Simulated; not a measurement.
## A computed series for AlAs: response to strain

The reference is AlAs in the zinc blende structure (space group F-43m, No. 216).

```
CELL_PARAMETERS angstrom
      0.00000     2.83826     2.83826
      2.83826     0.00000     2.83826
      2.83826     2.83826     0.00000
ATOMIC_POSITIONS crystal
  As 0.75000 0.75000 0.75000
  Al 0.00000 0.00000 0.00000
```

Strains are applied to the cell and any free atomic positions relax.

All numbers come from an electronic-structure code, r2SCAN, PAW, cutoff 500 eV, no spin-orbit coupling, earlier PAW set.

Notes on the quantities. energy relative to the base: free energy F.

```csv
isotropic strain (%),energy relative to the base (meV/atom)
-5.08,148.5
-4.93,139.1
0,0.0
1.63,12.3
1.67,?
3.11,42.7
```

Task: Fit ΔE = Aε² + Bε³ (ε in %) to the rows shown and predict the withheld row.

Result: Least squares on the printed values gives A = 4.92 and B = -0.16 meV/atom (largest residual 0.1 meV/atom); this predicts 13.0 meV/atom, and the run gives 12.9 meV/atom, in agreement.

Stability against distortions was not tested.
